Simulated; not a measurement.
We consider GaSe (model structure, started from the beta GaS type, P6₃/mmc, No. 194, 8 atoms in the cell), described by r²SCAN+rVV10 (PAW).

Settings: plane-wave cutoff 560 eV, 12×12×2 k mesh (along the axes of the cell as run), Fermi–Dirac smearing 0.01 eV, scalar-relativistic PAW data made under PBE.

Cell (relaxed at this level):

```
GaSe
1.0
    3.75319     0.00000     0.00000
   -1.87659     3.25036     0.00000
    0.00000     0.00000    16.11393
Ga Se
4 4
Cartesian
  0.00000   2.16690   2.81256
  1.87659   1.08345  10.86952
  1.87659   1.08345  13.30137
  0.00000   2.16690   5.24440
  0.00000   2.16690   9.71126
  1.87659   1.08345   1.65429
  1.87659   1.08345   6.40267
  0.00000   2.16690  14.45964
```

Q: Predict the band gap.

A: 
- band gap: 1.47 eV (on the SCF k mesh)

Spin–orbit coupling is not included.

Static lattice: no zero-point or thermal effects.

Computing time: roughly 7 core-minutes.

A model structure was made by putting elements into a prototype or built by hand; here it ended with the formula and space group of a phase in our tables.
